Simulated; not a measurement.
The parent structure is C in the diamond structure (space group Fd-3m, No. 227).

```xyz
2
Lattice="0.0000 1.7858 1.7858 1.7858 0.0000 1.7858 1.7858 1.7858 0.0000" Properties=species:S:1:pos:R:3 pbc="T T T"
C      1.7858     1.7858     1.7858
C      2.6787     2.6787     2.6787
```

Method: PBE (PAW; 420 eV plane waves; no spin-orbit coupling), earlier PAW set.

One change was made to it. Results:

The density rises by 1.85 g/cm³ to 5.35 g/cm³; the band gap goes from 4.13 eV to zero.

**Question.** What was done to the base?
(A) C → H
(B) C → Sn
(C) C → Ge

**Answer.** B, C → Sn. For comparison, the density in the other runs: C → Ge gives 5.04 g/cm³; C → H gives 0.49 g/cm³.

Stability against distortions was not tested. As relaxed here, H is a hypothetical phase, not in the database extracts checked. The zero or small gap of Ge can change with the level of theory.
